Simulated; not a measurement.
We consider rock-salt LaS, described by PBE-D3(BJ) (plane waves, PAW).

Run with plane-wave cutoff 500 eV, scalar-relativistic PAW data made under PBE.

Computed at the level's own relaxed cell.

What does this level give for the equilibrium volume per atom and equilibrium lattice constant a?


* **equilibrium volume per atom**: 24.61 Å³/atom
* **equilibrium lattice constant a**: 5.818 Å

Note: the relaxation could not lower the start's symmetry, so the cell can be a saddle point above a distorted one.

Spin–orbit coupling is not included.

Computed values are for the static lattice.

The result took around 8 core-seconds (rough).
